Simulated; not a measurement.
zinc blende BAs, (110) cell, strained to BeS (held in plane at the lattice of BeS): strain +1.38 and +1.38 % in plane, -0.35 % along the normal after relaxing.

```
CELL_PARAMETERS angstrom
      3.44791     0.00000     0.00000
      0.00000     4.87601     0.00000
      0.00000     0.00000     3.38908
ATOMIC_POSITIONS crystal
  B  0.00000 0.00064 0.00000
  As 0.50000 0.24936 0.00000
  B  0.50000 0.50064 0.50000
  As 0.00000 0.74936 0.50000
```

Values marked by level come from PBE (plane waves to 420 eV, PAW); r2SCAN (plane waves to 500 eV, PAW); PBE with spin-orbit coupling (plane waves to 420 eV, PAW); HSE06 (plane waves to 420 eV, PAW). Geometries and values that name no level are of the first. Values not marked SOC have no spin–orbit coupling; PBE gaps are too small against experiment. Its k-point mesh 9×7×9, Fermi–Dirac width 0.01 eV. The r2SCAN gap and edges are read on the k-point mesh alone, which misses the conduction minimum between its points; the PBE gap read that way is 1.16 eV, not 1.10 eV, so the r2SCAN gap is somewhat too large beside the other rows. HSE06 ran on meshes of its own (6×4×6); its edges and gaps are taken over the mesh and over extra points off it, mostly where PBE has its edges.

All levels ran on one geometry.

```tsv
level	mesh	gap (eV)	valence edge over the mean potential (eV)	conduction edge (eV)
PBE	9×7×9	1.10	3.96	5.07
r2SCAN	9×7×9	1.35	3.87	5.22
HSE06	6×4×6	…	…	…
PBE+SOC	9×7×9	1.07	4.00	5.07
```

Question: Fill in the missing entries.

Answer: 
- HSE06, gap (eV): 1.74
- HSE06, valence edge over the mean potential (eV): 3.58
- HSE06, conduction edge (eV): 5.32
